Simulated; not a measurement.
Start of a relaxation of an H-capped diamond nanowire along [110], 8 atoms a period besides the caps:

```xyz
16
Lattice="15.5000 0.0000 0.0000 0.0000 17.0000 0.0000 0.0000 0.0000 2.5244" Properties=species:S:1:pos:R:3 pbc="T T T"
C      6.4878     8.0538     2.5244
C      6.4878     8.9462     1.2622
C      7.7500     6.2687     1.2622
C      7.7500     7.1612     0.0000
C      7.7500     9.8387     1.2622
C      7.7500    10.7312     0.0000
C      9.0122     8.0538     2.5244
C      9.0122     8.9462     1.2622
H      5.5897     7.4187     2.5244
H      5.5897     9.5813     1.2622
H      6.8518     5.6337     1.2622
H      8.6481     5.6337     1.2622
H      6.8518    11.3663     2.5244
H      8.6481    11.3663     2.5244
H      9.9103     7.4187     2.5244
H      9.9103     9.5813     1.2622
```

The numbers are results of PBE (plane waves to 420 eV, PAW), not measurements. Mesh 1×1×12. No spin polarisation. Periodic along z alone, with about 11 Å of vacuum beside it. An idealised model, cut from the bulk lattice. Fermi–Dirac width 0.02 eV. Atoms and the period are free.

Task: What does it relax into, and how much energy is released?

Result: The free energy falls by 0.067 eV a period.

```xyz
16
Lattice="15.5000 0.0000 0.0000 0.0000 17.0000 0.0000 0.0000 0.0000 2.5395" Properties=species:S:1:pos:R:3 pbc="T T T"
C      6.5041     8.0669     2.5395
C      6.5041     8.9331     1.2698
C      7.7500     6.2839     1.2698
C      7.7500     7.1448     0.0000
C      7.7500     9.8552     1.2698
C      7.7500    10.7161     0.0000
C      8.9959     8.0669     2.5395
C      8.9959     8.9331     1.2698
H      5.5996     7.4301     2.5395
H      5.5996     9.5699     1.2698
H      6.8641     5.6239     1.2698
H      8.6359     5.6239     1.2698
H      6.8641    11.3761     2.5395
H      8.6359    11.3761     2.5395
H      9.9004     7.4301     2.5395
H      9.9004     9.5699     1.2698
```
